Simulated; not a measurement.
## A constructed model of the (111) surface of fcc Pd, p(2x2) layer of Pb, one a cell, on the site that continues the host's stacking (bottom of the slab: a bare face, its two planes held)

The numbers are results of PBE (plane waves to 420 eV, PAW), not measurements.

Model: 25-atom slab, 13.9 Å thick at the start, 8x8x1 mesh, Fermi-Dirac 0.1 eV, dipole correction, 8 atoms held, the rest relaxed; start symmetry kept, larger cells not searched; no spin, no spin-orbit, no U. It is one candidate, not shown to be the stable structure of the face.

```yaml
work_function_of_the_top_face: 3.82 eV
energy_released_by_relaxation: 0.42 eV
cost: around 22 core-minutes (rough)
```
